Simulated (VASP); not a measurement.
# Lattice constant a of rock-salt oxides and chalcogenides of divalent metals: PBEsol against PBE

VASP (plane waves, PAW); cells keep the symmetry of their structure type. Static lattice, each level at its own minimum.

Here x stands for PBE a and y for PBEsol less PBE.

```
solid  PBE a (Å)  PBEsol less PBE (Å)  cut-off (eV)
-----  ---------  -------------------  ------------
MgSe       5.505               -0.056           520
CaSe       5.966               -0.088           520
PbS        6.009               -0.104           520
PbSe       6.217               -0.113           520
BaS        6.457               -0.094           520
SrTe       6.725               -0.109           520
BaTe       7.089                    ?           520
```

Fit y against x with a straight line, and predict the withheld value at x = 7.089.

With u = x - 6.1, the rows have u = -0.5950, -0.1340, -0.0910, 0.1170, 0.3570, 0.6250. Means: u 0.046500, y -0.0940. About the means, the sum of products is -0.034102 and the sum of squares of u is 0.89905; the slope is their ratio. Least squares gives y = -0.0922 - 0.0379·u. Residuals (row less fit): 0.0136, -0.0009, -0.0152, -0.0164, 0.0117, 0.0069; standard error 0.0148 (degrees of freedom: 4). The slope is -0.0379 with a standard error of 0.016. At the withheld row, u = 0.9890, so y = -0.0922 - 0.0379 × 0.9890 = -0.1297 Å. The calculation gives -0.120 Å, 0.0097 Å above the prediction (15.2 % of the range of y in the table). The row lies outside the fitted rows, so this is an extrapolation. From the scatter of the fitted rows alone, a prediction at this place has a standard error of 0.0217 Å, so the miss is 0.4 times that.

The rows are a random draw from the solids of this series computed here; series whose standard error about the line passes 12 to 30 % of the range of y, or with no trend, aren't shown in this form.
